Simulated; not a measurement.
## Element substitutions in Cs2AgBiBr6

The reference is Cs₂AgBiBr₆ (space group Fm-3m, No. 225; a = 11.186 Å).

Each row replaces one element on all its sites; cell and atoms are relaxed.

Method: PBEsol, without spin-orbit coupling.

```
variant  band gap  lattice parameter a
-------  --------  -------------------
base      1.09 eV             11.186 Å
Bi → Pb      zero             11.122 Å
Br → F    2.55 eV              9.320 Å
Ag → Cd      zero             11.364 Å
```

Spin-orbit coupling, missing from the scalar runs, can matter with Bi. Whether these cells are dynamically stable was not tested. As relaxed here, Cs2AgPbBr6 and Cs2CdBiBr6 are hypothetical phases, not in the database extracts checked. For Cs2AgBiF6 in this form, whether it has been made was not checked. No Hubbard U is applied, and correlation can decide whether such a compound is a metal. All final runs are without spin polarisation. An odd electron count without spin: Cs2AgPbBr6 and Cs2CdBiBr6.
